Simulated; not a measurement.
Starting structure for S on the 1x1 (111) surface of rock-salt TiN (cut with top plane Ti), one in a 2x2 cell, started at the site 'over N at depth 1.1 Å'.

Host crystal: rock-salt TiN, a metal or without a clear band gap (PBE).

```
CELL_PARAMETERS angstrom
      6.00603     0.00000     0.00000
     -3.00301     5.20137     0.00000
      0.00000     0.00000    26.50000
ATOMIC_POSITIONS crystal
  Ti 0.16667 0.33333 0.36455
  Ti 0.16667 0.83333 0.36455
  Ti 0.66667 0.33333 0.36455
  Ti 0.66667 0.83333 0.36455
  N  0.00000 0.00000 0.40645
  N  0.00000 0.50000 0.40645
  N  0.50000 0.00000 0.40645
  N  0.50000 0.50000 0.40645
  Ti 0.33333 0.16667 0.45252
  Ti 0.33333 0.66667 0.45252
  Ti 0.83333 0.16667 0.45252
  Ti 0.83333 0.66667 0.45252
  N  0.16667 0.33333 0.50000
  N  0.16667 0.83333 0.50000
  N  0.66667 0.33333 0.50000
  N  0.66667 0.83333 0.50000
  Ti 0.00000 0.00000 0.54748
  Ti 0.00000 0.50000 0.54748
  Ti 0.50000 0.00000 0.54748
  Ti 0.50000 0.50000 0.54748
  N  0.33333 0.16667 0.59355
  N  0.33333 0.66667 0.59355
  N  0.83333 0.16667 0.59355
  N  0.83333 0.66667 0.59355
  Ti 0.16667 0.33333 0.63545
  Ti 0.16667 0.83333 0.63545
  Ti 0.66667 0.33333 0.63545
  Ti 0.66667 0.83333 0.63545
  S  0.33333 0.16667 0.71470
```

Calculation: PBE (plane waves to 420 eV, PAW).

Set-up: 29 atoms, 7.2 Å thick at the start under the adsorbate (thin: gaps and levels are the slab's own); mesh 5x5x1; 0.1 eV smearing; dipole correction on; 12 atoms held, the rest relaxed; symmetry of the start imposed; no spin, no spin-orbit, no U, no dispersion correction. Held atoms (counted from 1): 1, 2, 3, 4, 5, 6, 7, 8, 9, 10, 11, 12.

### Question
Which atoms move most when this structure relaxes, how far, and what energy is gained?

### Answer
the energy falls by 0.68 eV. At the end it is bonded to 3 Ti. In PBE this state lies 0.04 eV over the lowest of the starts that converged ('bridge Ti-Ti (span 3.0 Å)'). Moves over a fifth of the largest (Å, atoms counted from 1):

```json
[
 {"atom": "S29", "Δx": "0.00", "Δy": "0.00", "Δz": "-0.35"}
]
```

Path of the relaxation:

```json
[
 {"step": "1", "E − E_final (eV)": "0.676", "largest force component (eV/Å)": "2.988"},
 {"step": "2", "E − E_final (eV)": "0.124", "largest force component (eV/Å)": "1.380"},
 {"step": "3", "E − E_final (eV)": "0.011", "largest force component (eV/Å)": "0.363"},
 {"step": "4", "E − E_final (eV)": "0.001", "largest force component (eV/Å)": "0.085"},
 {"step": "5", "E − E_final (eV)": "0.000", "largest force component (eV/Å)": "0.008"}
]
```
